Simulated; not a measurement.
CdS (F-43m), PBEsol with spin-orbit coupling, rigid bands: Condition of this run: hydrostatic pressure 5 GPa (the target of the relaxation), with the zinc-blende structure kept, though real CdS turns to rock salt below this pressure. band gap 1.14 eV, N_c = 1.23e18 cm⁻³ and N_v = 5.30e19 cm⁻³ at 300 K, conductivity masses of 0.137 mₑ (electrons) and 0.837 mₑ (holes). Take k_BT = 0.02585 eV.

### Question
What thermal injection velocity √(2k_BT/πm) limits a ballistic channel?

### Answer
1.45e7 cm/s for electrons and 5.88e6 cm/s for holes, a ratio of √(m_h/m_e) = 2.47, for dilute carriers.

### Question
Find the intrinsic carrier density and the intrinsic Fermi level.

### Answer
n_i = √(N_c N_v) exp(−E_g/2k_BT) = 8.07e18 × exp(−22.05) = 2.1e9 cm⁻³. The level lies (k_BT/2) ln(N_v/N_c) = 49 meV from mid-gap (positive towards the conduction band). Each 0.1 eV added to the gap lowers n_i by a factor of 6.9.

### Question
A film of it is 5 nm thick. Estimate the confinement energies in an infinite well.

### Answer
ħ²π²/(2m t²) = 0.376 eV·nm²/(m/mₑ × t²) gives 110 meV for electrons and 18.0 meV for holes, so the gap would widen to about 1.27 eV. Finite barriers and nonparabolic bands lower this, and with several valleys or bands the heaviest mass along the normal sets the lowest level, not this average.

Rigid, parabolic bands with the computed gap; masses take one relaxation time for all states.
